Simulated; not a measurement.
Pt: response to strain

The reference is Pt in the fcc (Cu type) structure (space group Fm-3m, No. 225; relaxed with 0.1 eV smearing).

```xyz
1
Lattice="0.0000 1.9860 1.9860 1.9860 0.0000 1.9860 1.9860 1.9860 0.0000" Properties=species:S:1:pos:R:3 pbc="T T T"
Pt     0.0000     0.0000     0.0000
```

Cartesian axes are those of the cell as printed.

Strains are applied to the cell and any free atomic positions relax.

Level of theory: PBE, without spin-orbit coupling.

Notes on the quantities. energy relative to the base: free energy F; pressure: mean of the normal stresses, compression positive.

| change | energy relative to the base | volume per atom | pressure |
|---|---|---|---|
| base | 0 meV/atom | 15.67 Å³ | 0.0 GPa |
| tensor shear ε_xy = +1.43 % | +2.9 meV/atom | 15.66 Å³ | 0.2 GPa |
| tensor shear ε_xy = +1.71 % | ? | 15.66 Å³ | ? |
| tensor shear ε_xy = +2.00 % | +5.8 meV/atom | 15.66 Å³ | 0.4 GPa |
| tensor shear ε_xy = +1.14 % | +1.8 meV/atom | 15.67 Å³ | 0.1 GPa |
| tensor shear ε_xy = +0.86 % | +1.0 meV/atom | 15.67 Å³ | 0.1 GPa |
| tensor shear ε_xy = +0.29 % | +0.1 meV/atom | 15.67 Å³ | 0.0 GPa |
| tensor shear ε_xy = +0.57 % | +0.5 meV/atom | 15.67 Å³ | 0.0 GPa |

Task: What belongs in the blanks?

Result: 
- tensor shear ε_xy = +1.71 %, energy relative to the base: +4.2 meV/atom
- tensor shear ε_xy = +1.71 %, pressure: 0.3 GPa

Stability against distortions was not tested. All final runs are without spin polarisation.
